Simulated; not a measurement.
**What tensor shear ε_xy = −0.85 % does to VO2**

The parent structure is VO2 in the rutile structure (space group P4_2/mnm, No. 136; a = 4.5836 Å, c = 2.8386 Å; ferromagnetic). Axes: x, y, z lie along a, b, c of the conventional cell.

It is then changed as follows: tensor shear ε_xy = −0.85 % (engineering shear γ = -0.0170); the atoms relax in the strained cell.

Calculations: PBE (plane waves to 420 eV, PAW, no spin-orbit coupling). k-mesh 10×10×16 (Γ-centred); smearing 0.05 eV (Fermi–Dirac).

```tsv
quantity	base	changed	shift
space group	P4_2/mnm (No. 136)	Cmmm (No. 65)	–
energy relative to the base (free energy F)	0 meV/atom	+2.0 meV/atom	+2.0 meV/atom
pressure (mean of the normal stresses, compression positive)	0.0 GPa	0.1 GPa	+0.1 GPa
band gap	zero	zero	–
magnetic state	ferromagnetic	ferromagnetic	–
largest site moment	0.83 μB	0.84 μB	+0.01 μB
stress (xx, yy, zz, yz, xz, xy; compression positive) (rough)	–	(0.1, 0.1, 0.1, 0.0, 0.0, 3.8) GPa	–
```

Final structure:

```
VO2
1.0
    4.58364    -0.03896     0.00000
   -0.03896     4.58364     0.00000
    0.00000     0.00000     2.83858
V O
2 4
Direct
  0.00000   0.00000   0.00000
  0.50000   0.50000   0.50000
  0.29995   0.29995   0.00000
  0.80022   0.19978   0.50000
  0.19978   0.80022   0.50000
  0.70005   0.70005   0.00000
```

Other magnetic orders, which the real material may have, were not ruled out. Without a gap, meshes like the base's 10×10×16 leave anisotropic stresses uncertain by several tenths of a GPa, and small strain energies with them. No phonon test of stability was made. No Hubbard U is applied, and correlation can decide whether such a compound is a metal.

The program is a first-principles code.
